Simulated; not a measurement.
Base system: CdS in the zinc blende structure (space group F-43m, No. 216; a = 5.927 Å). Axes: x, y, z lie along the cube axes.

The values are results of PBE, no SOC, earlier PAW set, not measurements.

Strains are applied to the cell and any free atomic positions relax.

One change was made to it. Results:

The band gap falls by 0.06 eV (1.04 eV → 0.98 eV); the energy increases by 1.8 meV/atom.

**Question.** Which of these changes matches the shifts?
A) isotropic strain +3.64 %
B) uniaxial strain ε_zz = +1.82 %
C) tensor shear ε_yz = −3.81 %
D) isotropic strain +1.23 %

**Answer.** B, uniaxial strain ε_zz = +1.82 %. For comparison, the energy relative to the base in the other runs: isotropic strain +3.64 % gives +45 meV/atom; isotropic strain +1.23 % gives +5.6 meV/atom; tensor shear ε_yz = −3.81 % gives +12 meV/atom.

Stability against distortions was not tested.
